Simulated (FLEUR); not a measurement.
Worked example: self-consistent single point of CuGaSe₂ (I-42d, 8 atoms in the cell) in FLEUR.

Method of the run: PBE, all-electron FLAPW (FLEUR), scalar-relativistic valence.

The change in words: lattice scaled by 0.98. Reference geometry:
```xyz
8
Lattice="-2.7767 2.7767 5.4543 2.7767 -2.7767 5.4543 2.7767 2.7767 -5.4543" Properties=species:S:1:pos:R:3 pbc="T T T"
Ga     0.0000     0.0000     5.4543
Ga     2.7767     0.0000     2.7272
Cu     0.0000     0.0000     0.0000
Cu     0.0000     2.7767     2.7272
Se     1.3883     1.3883     6.8179
Se     1.3883    -1.3883     4.0908
Se     1.3883     1.3883     1.3636
Se    -1.3883     1.3883     4.0908
```

Reference input (self-consistent single point, DFT, PBE, all-electron FLAPW (FLEUR), scalar-relativistic valence): Kmax = 3.8 1/bohr; GmaxXC = 15.2 1/bohr; xcFunctional = pbe; jspins = 1; l_soc = F; mode = hist; fermiSmearingEnergy = 0.00036749 Htr; mesh (inpgen div1-3) = 3 3 3; inpgen gamma flag = false; Gmax = 15.2 1/bohr; numbands = 0; maxIterBroyd = 25. This run's input differs from it in these lines:

```diff
@@ -3,5 +3,5 @@
 &input film=f /
--5.2471458385 5.2471458385 10.3072257981
-5.2471458385 -5.2471458385 10.3072257981
-5.2471458385 5.2471458385 -10.3072257981
+-5.1422036776 5.1422036776 10.1010812444
+5.1422036776 -5.1422036776 10.1010812444
+5.1422036776 5.1422036776 -10.1010812444
 1.0
@@ -49,5 +49,5 @@
          <bravaisMatrix>
-            <row-1>   -5.2471458384999998     5.2471458384999998    10.3072257980999993</row-1>
-            <row-2>    5.2471458384999998    -5.2471458384999998    10.3072257980999993</row-2>
-            <row-3>    5.2471458384999998     5.2471458384999998   -10.3072257980999993</row-3>
+            <row-1>   -5.1422036776000004     5.1422036776000004    10.1010812443999995</row-1>
+            <row-2>    5.1422036776000004    -5.1422036776000004    10.1010812443999995</row-2>
+            <row-3>    5.1422036776000004     5.1422036776000004   -10.1010812443999995</row-3>
          </bravaisMatrix>
```

Log, with long lists cut:

```
 Iteration:     1   Distance:      13.85405000 me/bohr^3
 Iteration:     2   Distance:       9.09264254 me/bohr^3
 Iteration:     3   Distance:       5.63974767 me/bohr^3
 Iteration:     4   Distance:       5.43916107 me/bohr^3
 Iteration:     5   Distance:       2.47886273 me/bohr^3
   [... 9 lines left out ...]
 Iteration:    15   Distance:       0.00038018 me/bohr^3
 Iteration:    16   Distance:       0.00045001 me/bohr^3
 Iteration:    17   Distance:       0.00007557 me/bohr^3
 Iteration:    18   Distance:       0.00000582 me/bohr^3
 Reset of history
 Run finished successfully
 Stop message:
   Structural relaxation: new displacements generated

[file out, last iteration]
             iter=     19
[...]
          total density-effective poten   -2.7031967645E+04
          total charge density-energy d   -6.3927499404E+02
 Updated energy parameters for spin:           1
[...]
 fermi energy and band-weighting factors:
   [... 8 lines left out ...]

[...]
FERMIE:
          first approx. to ef    (T=0)  :   0.259286 htr   (energy of the highest occ. eigenvalue)
          number of occ. states  (T=0)  :        336
          first approx. to seigv (T=0)  : -62.789758 htr
          sum of weights of occ. states :  56.000000
          sum of semicore charge        :   0.000000 e
FERHIS:  Fermi-Energy by histogram:
          bandgap                     :   0.024552 htr
   [... lines left out ...]
          charge neutrality (T=0)     :   0.000000    (zero if the highest occ. eigenvalue is "entirely" occupied)
 Direct bandgap for spin            1 :    2.4551839449169832E-002  Htr
 ---->    free energy=                    -16919.3248010719 htr
   [... lines left out ...]
 TOTAL FORCE FOR ATOM TYPE=  1  X=  0.000   Y=  0.000   Z= 10.101
                       FX_TOT= 0.000000 FY_TOT= 0.000000 FZ_TOT= 0.000000
 TOTAL FORCE FOR ATOM TYPE=  2  X=  0.000   Y=  0.000   Z=  0.000
                       FX_TOT= 0.000000 FY_TOT= 0.000000 FZ_TOT= 0.000000
 TOTAL FORCE FOR ATOM TYPE=  3  X=  2.571   Y=  2.571   Z= -7.576
                       FX_TOT= 0.010537 FY_TOT= 0.000000 FZ_TOT= 0.000000
```

The run converged in 18 iterations. FLEUR gives forces in its relaxation mode, with a further iteration, so its stop message speaks of a relaxation. Against the reference run the free energy rises by 62.1 meV/atom, the largest force goes from 0.404 to 0.542 eV/Å and the gap on the mesh goes from 0.364 to 0.668 eV.

The starting cell has typed, rounded lattice constants, without a prior relaxation at this level. Its lattice was rescaled by a random factor within 2.5 % of one. For this run, on top of that: lattice scaled by 0.98. Values depend on the basis (sphere radii, cutoffs, local orbitals), which need not be converged.

Cost on one core of a shared machine: roughly 4 min.
